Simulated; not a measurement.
A run: TiTe2 with a change (two layers a cell, second turned by 180° and shifted by a/√3 one way, start P6_3mc); plane-wave PAW DFT at the PBE-D3(BJ) level (420 eV), no spin-orbit coupling.

Input:

Input:
```yaml
crystal:
  lattice:
    - [3.6802340371, 0, 0]
    - [-1.8401170186, 3.187176168, 0]
    - [0, 0, 13.1437630423]
  atoms:
    - { symbol: Te, position: [0, 0, 0.9976078047] }
    - { symbol: Ti, position: [0.3333333333, 0.6666666667, 0.8639852638] }
    - { symbol: Te, position: [0.6666666667, 0.3333333333, 0.731751519] }
    - { symbol: Te, position: [0, 0, 0.4976078047] }
    - { symbol: Ti, position: [0.6666666667, 0.3333333333, 0.3639852638] }
    - { symbol: Te, position: [0.3333333333, 0.6666666667, 0.231751519] }
basis: { ecutwfc: 420, ecutrho_ratio: 4, xc_grid: 2, fft_grid_basis: typed }
kpoints: { mp_grid: { grid: [15, 15, 4] } }
hamiltonian:
  xc: pbe
  dispersion: d3bj
  pseudopotentials: { kind: paw }
scf: { occupations: { method: fermi_dirac, width: 0.05 }, convergence: { dr2_threshold: 0.0000000006 } }
output: { forces: true, stress: true }
checkpoint: { write: state.ck, write_every: 1000 }
```

Output (explanatory and most iteration lines left out):

```
Pseudopotential: Te, paw, valence charge 16
Pseudopotential: Ti, paw, valence charge 12
Crystal: 6 atoms, lattice volume = 154.170 Å³
Basis set: ecut = 420 eV, 3031 PW (Γ), exchange–correlation on 50×50×180 points (8 copies of the dense FFT grid, shifted against one another)
Bands: 50, of which v1, the nominal top of the filled ones, is band 44 counted from 1 (43 counted from 0)
Symmetry: 12 space group operations
Space group: P63mc (ITA 186), of the structure as read, at distance tolerance 5.4e-5 Å
k-points: 81 of 900 (time reversal used)
Functional: x = pbe(κ = 0.804, μ = 0.2195149727645171), c = pbe(β = 0.06672455060314922)
SCF iter   1: F=—  HF=-32926.285115 eV  |F-HF|=—  |Δ(HF+E_count)|=         —  Δρ=3.91e-3  dr2=5.79e-2  ethr=1.77e-3  ⟨swp⟩=6.2  Hψ=15178  notcnv=0
SCF iter   2: F=—  HF=-32926.287514 eV  |F-HF|=—  |Δ(HF+E_count)|=   2.40e-3  Δρ=4.43e-3  dr2=8.49e-2  ethr=6.58e-5  ⟨swp⟩=3.8  Hψ=9104  notcnv=0
SCF 1 converged in 8 iterations: F = -32926.279185 eV  dr2 = 2.25e-10
SCF converged after 8 iterations
Free energy (F): -32926.279185 eV
Internal energy: -32926.255363 eV  (E = F + TS)
E sigma→0 (E₀):  -32926.267274 eV
Entropy (-TS):   -0.023823 eV (-3.970 meV/atom)
Fermi energy:    10.929534 eV
  E_disp       = -3.070659  (pairwise vdW)
--- Forces (eV/Å), atoms counted from 1 ---
  atom   1  Te    -0.00000000     0.00000000     0.00006703
  atom   2  Ti     0.00000000    -0.00000000     0.00003506
  atom   3  Te     0.00000000    -0.00000000    -0.00010779
  atom   4  Te     0.00000000    -0.00000000     0.00006703
  atom   5  Ti    -0.00000000     0.00000000     0.00003506
  atom   6  Te    -0.00000000     0.00000000    -0.00010779
--- Stress (GPa, compression-positive) ---
        0.000352      -0.000000       0.000000
       -0.000000       0.000352       0.000000
        0.000000       0.000000      -0.001193
  P = ⅓ Tr σ = -0.0002 GPa (-0.002 kbar)
```

Stability against distortions was not tested. All final runs are without spin polarisation. The cell was made from TiTe2 in the CdI2 type structure (space group P-3m1, No. 164; layered, stacked along the Cartesian z axis) by this change: the layers are restacked (two layers a cell, second turned by 180° and shifted by a/√3 one way, start P6_3mc; a/√3 is a third of the long diagonal of a hexagonal layer's cell, and shifts in brackets are in units of the in-plane vectors) and relaxed.
